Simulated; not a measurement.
**ZnS: 5 layers**

Base system: ZnS in the zinc blende structure (space group F-43m, No. 216; a = 5.443 Å). Axes: x, y, z lie along the cube axes.

Now apply this change: a free-standing slab of 5 layers (10 atoms, 2 a layer) is cut normal to [110], with 15 Å of vacuum and the in-plane cell held at bulk.

Level of theory: DFT with PBE, PAW potentials and a 420 eV plane-wave cutoff, no spin-orbit coupling. k-mesh 9×6×1 (Γ-centred); smearing 0.05 eV (Fermi–Dirac), for the changed cell.

```tsv
quantity	base	changed	shift
layer's space group (with vacuum)	–	Pmm2 (No. 25)	–
shortest interatomic distance	2.357 Å	2.273 Å	-0.084 Å
band gap	2.02 eV	2.34 eV	+0.32 eV
gap character	–	direct at Γ	–
valence-band top at Γ (three highest levels, from the VBM)	0.00, 0.00, 0.00 eV	0.00, -0.19, -0.22 eV	–
excess energy per area of both faces (slab less bulk energy over the cell's area: twice a surface energy)	–	0.84 J/m²	–
change of the spacing d12 from its bulk value of 1.925 Å	–	-9.6 %	–
change of the spacing d23 from its bulk value of 1.925 Å	–	+1.8 %	–
```

Final structure:

```
CELL_PARAMETERS angstrom
      3.84909     0.00000     0.00000
      0.00000     5.44344     0.00000
      0.00000     0.00000    22.69818
ATOMIC_POSITIONS crystal
  S  0.75000 0.49941 0.32498
  Zn 0.25000 0.30146 0.34917
  S  0.25000 0.98215 0.41552
  Zn 0.75000 0.73043 0.41186
  S  0.75000 0.48833 0.50000
  Zn 0.25000 0.23477 0.50000
  S  0.25000 0.98215 0.58448
  Zn 0.75000 0.73043 0.58814
  S  0.75000 0.49941 0.67502
  Zn 0.25000 0.30146 0.65083
```

Slab and bulk use different k-meshes, which limits the precision of the excess energy. Stability against distortions was not tested. k-point labels follow each cell's own Brillouin zone.
